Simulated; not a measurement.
Stackings of AlAs, each relaxed in full; most need not occur in nature. Hexagonality is the share of layers with hexagonal neighbours. Left out are stackings that lost their coordination; one stacking stands for each hexagonality.

Levels used, each named beside its values: PBE (plane waves to 420 eV, PAW); HSE06 (plane waves to 420 eV, PAW). Geometries and values that name no level are of the first. No spin–orbit coupling; PBE gaps are too small against experiment. HSE06 ran on meshes of its own (6×6×1, 6×6×2, 6×6×3, 6×6×6); its edges and gaps are taken over the mesh and over extra points off it, mostly where PBE has its edges.

| polytype (h, c layers) | hexagonality (%) | energy over the cubic stacking (meV/atom) |
|---|---|---|
| 3C (c) | 0 | 0.0 |
| 10H (hcccchcccc) | 20.00 | 0.9 |
| 9H (hccccchcc) | 22.20 | 1.0 |
| 24R (hcccchcc) | 25.00 | 1.1 |
| 18R (hcccch) | 33.30 | 1.7 |
| 10H (hccccchhch) | 40.00 | 2.1 |
| 9H (hcccchhhc) | 44.40 | 2.3 |
| 12R (hcch) | 50.00 | 2.6 |
| 21R (hchhchc) | 57.10 | 2.9 |
| 10H (hcchchhhhc) | 60.00 | 3.1 |
| 9R (hch) | 66.70 | 3.5 |
| 24R (hcchhhhh) | 75.00 | withheld |
| 10H (hchhhhhchh) | 80.00 | 4.4 |
| 21R (hchhhhh) | 85.70 | 4.7 |
| 2H (hh) | 100.0 | 5.7 |

Question: Fit y = a + b x to the rows shown by least squares, with x the second column and y the third, and predict the withheld row.

Answer: The fit gives a = -0.23 and b = 0.0573, with a root-mean-square miss of 0.10 on the rows shown. At x = 75.00 it predicts 4.1; the run gives 4.1, a miss of 0.0.
